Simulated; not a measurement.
Defect: interstitial O in SrMoO4 (C2/c), charge state -2. Method: PBE, PAW (plane waves to 420 eV).

Settings: 96 host sites, the relaxed PBE lattice, the Γ point alone, smearing 0.01 eV, spin-restricted, no image-charge correction. Energies are static. The charge state is imposed; whether it is stable for some Fermi level was not computed. Sites that were not tried may lie lower.

Barriers: single points on a 2×2×2 k-point mesh shifted by half a step at the bands' geometries.

The step: a concerted move, in which O travels most. Atoms about the jump, Cartesian Å from the middle of the jump, before and after:

| atom | x0 | y0 | z0 | x1 | y1 | z1 |
|---|---|---|---|---|---|---|
| O1 | 0.54 | 0.41 | -0.03 | -0.54 | -0.41 | 0.03 |
| Mo2 | -0.88 | 1.27 | 1.21 | -1.07 | 1.08 | 1.22 |
| Mo3 | 1.03 | -1.52 | -0.52 | 0.99 | -1.76 | -0.57 |
| O4 | -1.97 | 0.57 | -0.10 | -2.44 | 1.00 | -0.07 |
| O5 | 0.56 | -0.87 | -2.20 | 0.75 | -0.85 | -2.14 |
| O6 | 1.99 | -1.23 | 1.04 | 1.80 | -1.07 | 0.90 |
| Sr7 | -0.86 | 1.16 | -2.35 | -0.97 | 1.16 | -2.24 |
| O8 | 0.36 | 2.62 | 1.15 | 0.33 | 2.14 | 0.80 |
| O9 | -0.39 | -2.51 | -0.03 | -0.29 | -2.99 | -0.27 |
| O10 | -0.47 | 0.23 | 2.62 | -0.56 | 0.11 | 2.70 |
| Sr11 | -2.85 | -1.74 | -0.58 | -2.70 | -1.65 | -0.53 |
| O12 | 1.54 | 2.32 | -2.20 | 1.45 | 2.22 | -2.14 |
| Sr13 | 2.65 | 1.19 | 1.24 | 2.86 | 1.21 | 1.28 |
| O14 | 3.30 | 0.30 | -1.17 | 3.35 | 0.30 | -1.12 |
| O15 | -2.46 | -0.83 | -2.98 | -2.44 | -0.82 | -2.98 |
| O16 | -3.30 | -0.93 | 1.86 | -3.26 | -0.90 | 1.87 |
| O17 | -2.28 | 2.24 | 1.90 | -2.26 | 2.14 | 2.16 |
| O18 | -1.41 | 3.40 | -1.03 | -1.45 | 3.48 | -1.11 |
| O19 | 2.35 | -2.62 | -1.17 | 2.42 | -2.77 | -1.09 |
| Sr20 | 1.04 | -1.81 | 3.21 | 1.01 | -1.79 | 3.20 |

**Question.** Where do these atoms stand at the saddle point, and how high is it?

**Answer.** 
```
atom      x      y      z
----  -----  -----  -----
O1    -0.20  -0.07  -0.11
Mo2   -1.02   1.19   1.22
Mo3    0.99  -1.66  -0.58
O4    -2.38   0.85  -0.02
O5     0.75  -0.90  -2.24
O6     1.86  -1.10   0.94
Sr7   -0.92   1.13  -2.30
O8     0.37   2.33   0.94
O9    -0.35  -2.81  -0.19
O10   -0.57   0.15   2.64
Sr11  -2.73  -1.67  -0.54
O12    1.46   2.24  -2.15
Sr13   2.82   1.21   1.28
O14    3.32   0.29  -1.14
O15   -2.44  -0.84  -2.97
O16   -3.30  -0.95   1.87
O17   -2.26   2.24   2.08
O18   -1.44   3.44  -1.06
O19    2.39  -2.74  -1.09
Sr20   1.03  -1.79   3.19
```
It lies 0.20 eV above the start and 0.051 eV above the end. The saddle point's order was not checked.
